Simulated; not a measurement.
Cell of TaS2 on MoSSe (MoSSe trigonal-prismatic (1H); TaS2 trigonal-prismatic (1H); facing atoms over hollows or bridges; layers strained to one cell), with its geometry taken from a PBE+D3(BJ) run:

```
CELL_PARAMETERS angstrom
      3.21714     0.00000     0.00000
     -1.60857     2.78612     0.00000
      0.00000     0.00000    27.49000
ATOMIC_POSITIONS crystal
  S  0.66667 0.33333 0.33087
  Mo 0.33333 0.66667 0.38672
  Se 0.66667 0.33333 0.44866
  S  0.00000 0.00000 0.55410
  Ta 0.33333 0.66667 0.61192
  S  0.00000 0.00000 0.67028
```

Calculation: r2SCAN (plane waves to 500 eV, PAW). Scalar-relativistic, without spin–orbit coupling; the runs are not spin-polarised. Its k-point mesh 15×15×1, Fermi–Dirac width 0.05 eV. A dipole correction is on.

### Question
Give the plane-averaged electrostatic potential energy of an electron along the normal (the smooth PAW potential), about its mean over the cell, from 5 Å under the lowest atom to 5 Å over the highest.

### Answer
```
z (Å) | V (eV)
    4.200 | ############################## 5.06
    4.327 | ############################## 5.06
    4.582 | ############################## 5.06
    4.709 | ############################## 5.06
    4.836 | ############################## 5.06
    4.963 | ############################## 5.06
    5.218 | ############################## 5.05
    5.345 | ############################## 5.05
    5.473 | ############################## 5.05
    5.600 | ############################## 5.05
    5.854 | ############################## 5.05
    5.982 | ############################## 5.05
    6.109 | ############################## 5.05
    6.236 | ############################## 5.05
    6.491 | ############################## 5.04
    6.618 | ############################## 5.04
    6.745 | ############################## 5.03
    7.000 | ############################## 4.99
    7.127 | ############################## 4.96
    7.254 | ############################## 4.92
    7.382 | ############################## 4.85
    7.636 | ############################# 4.57
    7.763 | ############################# 4.33
    7.891 | ############################# 3.96
    8.018 | ############################ 3.40
    8.272 | ######################### 1.25
    8.400 | ####################### -0.69
    8.527 | #################### -2.99
    8.782 | ############### -6.68
    8.909 | ############## -7.64
    9.036 | ############# -8.20
    9.163 | ############# -8.49
    9.418 | ############# -8.39
    9.545 | ############## -7.92
    9.672 | ############## -7.40
    9.800 | ############## -7.46
   10.054 | ########## -10.80
   10.181 | ####### -13.43
   10.309 | #### -15.91
   10.436 | # -17.82
   10.691 |  -18.91
   10.818 | # -17.94
   10.945 | #### -16.07
   11.200 | ########## -10.83
   11.327 | ############# -8.39
   11.454 | ############### -6.89
   11.581 | ################ -6.40
   11.836 | ################ -6.41
   11.963 | ################ -6.34
   12.091 | ################ -6.24
   12.218 | ################ -6.14
   12.472 | ################ -5.84
   12.600 | ################# -5.55
   12.727 | ################# -5.10
   12.981 | #################### -3.21
   13.109 | ###################### -1.54
   13.236 | ######################## 0.27
   13.363 | ########################## 1.66
   13.618 | ########################### 3.01
   13.745 | ############################ 3.29
   13.872 | ############################ 3.37
   14.000 | ############################ 3.25
   14.254 | ########################### 2.27
   14.381 | ######################### 1.18
   14.509 | ####################### -0.54
   14.636 | #################### -2.73
   14.890 | ################ -6.52
   15.018 | ############## -7.56
   15.145 | ############# -8.16
   15.399 | ############# -8.64
   15.527 | ############# -8.57
   15.654 | ############# -8.19
   15.781 | ############## -7.63
   16.036 | ############## -7.77
   16.163 | ############ -9.15
   16.290 | ########## -11.26
   16.418 | ####### -13.69
   16.672 | ## -17.68
   16.799 | # -18.42
   16.927 | # -18.04
   17.181 | ###### -14.46
   17.309 | ######### -11.99
   17.436 | ############ -9.66
   17.563 | ############## -7.90
   17.818 | ############### -7.09
   17.945 | ############## -7.65
   18.072 | ############# -8.19
   18.199 | ############# -8.43
   18.454 | ############# -8.16
   18.581 | ############## -7.68
   18.708 | ############### -6.85
   18.836 | ################# -5.47
   19.090 | ###################### -1.20
   19.218 | ######################### 0.85
   19.345 | ########################### 2.30
   19.599 | ############################ 3.82
   19.727 | ############################# 4.22
   19.854 | ############################# 4.49
   19.981 | ############################## 4.66
   20.236 | ############################## 4.85
   20.363 | ############################## 4.90
   20.490 | ############################## 4.93
   20.617 | ############################## 4.95
   20.872 | ############################## 4.98
   20.999 | ############################## 4.98
   21.127 | ############################## 4.99
   21.381 | ############################## 4.99
   21.508 | ############################## 4.99
   21.636 | ############################## 4.99
   21.763 | ############################## 4.99
   22.017 | ############################## 4.99
   22.145 | ############################## 4.99
   22.272 | ############################## 4.99
   22.399 | ############################## 4.99
   22.654 | ############################## 4.99
   22.781 | ############################## 4.99
   22.908 | ############################## 4.99
   23.036 | ############################## 4.99
   23.290 | ############################## 4.99
   23.417 | ############################## 4.99
```
